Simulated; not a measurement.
**Response to strain in BaZrO3**

Consider BaZrO₃ in the cubic perovskite structure (space group Pm-3m, No. 221; a = 4.227 Å). Axes: x, y, z lie along the cube axes.

Strains are applied to the cell and any free atomic positions relax; under biaxial strain the out-of-plane vector relaxes too.

The values are results of PBE, PAW, 420 eV (no spin-orbit coupling), not measurements.

Notes on the quantities. energy relative to the base: free energy F.

```csv
"biaxial strain, plane normal [001], relaxed out of plane (%)",energy relative to the base (meV/atom)
-3,30.7
-2.4,?
-1.2,4.6
-0.6,1.1
0,0.0
```

Fit ΔE = Aε² + Bε³ (ε in %) to the rows shown and predict the withheld row.

Least squares on the printed values gives A = 3.04 and B = -0.12 meV/atom (largest residual 0.0 meV/atom); this predicts 19.2 meV/atom, and the run gives 19.3 meV/atom, in agreement.

Whether these cells are dynamically stable was not tested.
